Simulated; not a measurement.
What isotropic strain −2.67 % does to WO3

Start from WO$_{3}$ (space group P4/nmm, No. 129; a = 5.3145 Å, c = 3.9332 Å).

The change: an isotropic linear strain of −2.67 %; the atoms relax in the strained cell.

Method: PBEsol (PAW; 420 eV plane waves; without spin-orbit coupling). Settings: 6×6×8 k-points, 0.05 eV Fermi–Dirac smearing.

```csv
quantity,base,changed,shift
volume per atom,13.89 Å³,12.80 Å³,-1.083 Å³
space group,P4/nmm (No. 129),P4/nmm (No. 129),–
shortest interatomic distance,1.755 Å,1.743 Å,-0.012 Å
energy relative to the base (free energy F),0 meV/atom,+57 meV/atom,+57 meV/atom
"pressure (mean of the normal stresses, compression positive)",0.00 GPa,18.10 GPa,+18.10 GPa
band gap,0.57 eV,0.61 eV,+0.04 eV
gap character,"indirect, Z → Γ","indirect, Z → Γ",–
smallest direct gap,0.58 eV,0.62 eV,+0.04 eV
mean gap deformation potential ΔEg/Δln V,–,-0.5 eV,–
width of the top valence band,1.46 eV,1.55 eV,+0.096 eV
"valley order (the lowest conduction-band minima on the path, energy above the VBM, named in the base's zone)",Γ 0.57 eV,"Γ 0.61 eV; Z (0, 0, 1/2) 0.62 eV",–
largest internal atomic displacement,–,0.083 Å,–
```

Final structure:

```
WO3
1.0
    5.17265     0.00000     0.00000
    0.00000     5.17265     0.00000
    0.00000     0.00000     3.82818
W O
2 6
Direct
  0.50000   0.00000   0.92286
  0.00000   0.50000   0.07714
  0.50000   0.00000   0.46764
  0.00000   0.50000   0.53236
  0.25000   0.25000   0.00000
  0.25000   0.75000   0.00000
  0.75000   0.75000   0.00000
  0.75000   0.25000   0.00000
```

With W present, leaving out spin-orbit coupling can change the band edges. Stability against distortions was not tested.
